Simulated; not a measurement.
**Co2C: pressure series**

Take Co$_{2}$C (space group Pnnm, No. 58; a = 4.3011 Å, b = 4.3141 Å, c = 2.8403 Å; non-magnetic) as the base.

Cell and atoms are relaxed at each pressure.

Computed with Kohn–Sham DFT with the PBEsol functional, run with PAW and 420 eV plane waves, no spin-orbit coupling.

Notes on the quantities. enthalpy: H = E + PV relative to the base's energy.

| change | density | shortest interatomic distance | enthalpy |
|---|---|---|---|
| base | 8.18 g/cm³ | 3.547 bohr | – |
| pressure −2 GPa | 8.13 g/cm³ | 3.554 bohr | -0.11 eV/atom |
| pressure −1 GPa | 8.16 g/cm³ | 3.551 bohr | -0.05 eV/atom |
| pressure 0.3 GPa | 8.19 g/cm³ | 3.546 bohr | +0.02 eV/atom |
| pressure 0.7 GPa | 8.20 g/cm³ | 3.544 bohr | +0.04 eV/atom |
| pressure 1.5 GPa | 8.23 g/cm³ | 3.541 bohr | +0.08 eV/atom |
| pressure 3 GPa | 8.27 g/cm³ | 3.536 bohr | +0.16 eV/atom |
| pressure 5 GPa | [?] | [?] | +0.27 eV/atom |
| pressure 7.5 GPa | 8.39 g/cm³ | 3.519 bohr | +0.41 eV/atom |
| pressure 10 GPa | 8.45 g/cm³ | 3.511 bohr | +0.54 eV/atom |

**Question.** Some entries are withheld; estimate them.

**Answer.** 
- pressure 5 GPa, density: 8.32 g/cm³
- pressure 5 GPa, shortest interatomic distance: 3.528 bohr

Load acts through the strain it causes; cell and atoms are relaxed under it. Stability against distortions was not tested. No other phases were tried under pressure. Starting moments died away, wholly or in part, for the base; another magnetic solution may exist. All final runs are without spin polarisation.
